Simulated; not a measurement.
Ag on the 1x1 (111) surface of fcc Ag, one in a 2x2 cell, energies for each (29.8 Å²). Energies are against an atom of fcc Ag, without zero-point or thermal terms; each row is named by its start.

Method: PBE (plane waves to 420 eV, PAW).

Set-up: 17 atoms, 7.1 Å thick at the start under the adsorbate (thin: gaps and levels are the slab's own); mesh 6x6x1; 0.1 eV smearing; dipole correction on; 8 atoms held, the rest relaxed; each run with such symmetry as its start has; no spin, no spin-orbit, no U, no dispersion correction.

A negative adsorption energy means that the adsorbate is more stable on the surface than in its reference. Starts that drift may end in the same place. Heights count from the host atoms within 0.3 Å of the top one.

```
starting site                           E_ads (eV)  height (Å)  nearest host atom (Å)  bonded to  Δ work function (eV)  lateral drift (Å)
--------------------------------------  ----------  ----------  ---------------------  ---------  --------------------  -----------------
top Ag                                        1.11        2.29                Ag 2.59         Ag                     …                0.0
hollow Ag-Ag-Ag over Ag at depth 2.4 Å        0.69        2.16                Ag 2.77       3 Ag                 -0.60                0.0
hollow Ag-Ag-Ag over Ag at depth 4.7 Å        0.69        2.16                Ag 2.76       3 Ag                 -0.60                0.0
bridge Ag-Ag (span 2.9 Å)                     0.69        2.16                Ag 2.77       3 Ag                 -0.60                0.8
```

### Question
Fill in the missing entries.

### Answer

- top Ag, Δ work function (eV): -0.59
